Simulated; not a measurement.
Consider Ga₂O₃ in the corundum structure (space group R-3c, No. 167; a = 4.985 Å, c = 13.442 Å (hexagonal axes)).

Structures relaxed with r2SCAN, without spin-orbit coupling.

Base:

Simulated powder pattern, Co Kα, λ = 1.79026 Å (kinematic, ideal powder, no thermal factors, no anomalous dispersion; the 14 strongest lines at most, above 2 %, up to 2θ = 90°):

| 2θ (°) | I/Imax (%) | hkl |
|---|---|---|
| 28.53 | 27 | (012) |
| 39.46 | 100 | (104) |
| 42.10 | 83 | (110) |
| 47.10 | 3.5 | (006) |
| 48.53 | 11 | (113) |
| 51.64 | 2.2 | (202) |
| 59.06 | 39 | (024) |
| 64.99 | 43 | (116) |
| 68.74 | 2.7 | (122) |
| 69.74 | 9.1 | (018) |
| 75.16 | 36 | (214) |
| 76.94 | 31 | (300) |
| 84.93 | 4.1 | (208) |
| 88.45 | 14 | (1 0 10) |

Perturbation: full substitution O → N; the structure is relaxed again.

Question: How do the reflections move or split?

Answer: 
Simulated powder pattern, Co Kα, λ = 1.79026 Å (kinematic, ideal powder, no thermal factors, no anomalous dispersion; the 14 strongest lines at most, above 2 %, up to 2θ = 90°):

```tsv
2θ (°)	I/Imax (%)	hkl
27.60	23	(012)
38.60	100	(104)
40.23	89	(110)
46.70	4.3	(006)
46.77	7.8	(113)
56.98	37	(024)
63.30	39	(116)
65.60	3.0	(122)
68.74	8.5	(018)
72.04	35	(214)
73.12	30	(300)
82.76	4.4	(208)
86.92	11	(220)
87.22	12	(1 0 10)
```

The indices refer to each structure's own conventional cell; one index is shown for lines that coincide.

Ga2O3 was run without spin polarisation. Ga2N3 is short of electrons to fill its nitrogen 2p shell and was relaxed in a ferromagnetic state with 6 μB per ten-atom cell; another magnetic order could lie lower and shift the lines. Whether these cells are dynamically stable was not tested. As relaxed here, Ga2N3 is a hypothetical phase, not in the database extracts checked.
